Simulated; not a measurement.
NiAs-type CoSb was calculated with PBEsol (PAW).

Settings: plane-wave cutoff 520 eV, 18×18×12 k mesh (along the axes of the cell as run), Fermi–Dirac smearing 0.05 eV, no spin polarisation, scalar-relativistic PAW data made under PBE.

The volume scan:

```
V (Å³/atom)  E − E_lowest (meV/atom)  P (GPa)
-----------  -----------------------  -------
15.565                         13.31     6.85
15.890                          3.19     3.22
16.214                          0.00     0.00
16.538                          2.97    -2.88
16.863                         11.43    -5.43
```

Problem. Fit the third-order Birch–Murnaghan equation and give B0 and B′.

Solution. V0 = 16.213 Å³/atom, B0 = 152 GPa, B′ = 4.8 (fit to the energies at full precision).

Shape and atoms are relaxed at each volume.

Spin–orbit coupling is not included.

Computed values are for the static lattice.

The result took about 12 core-minutes (a rough figure).
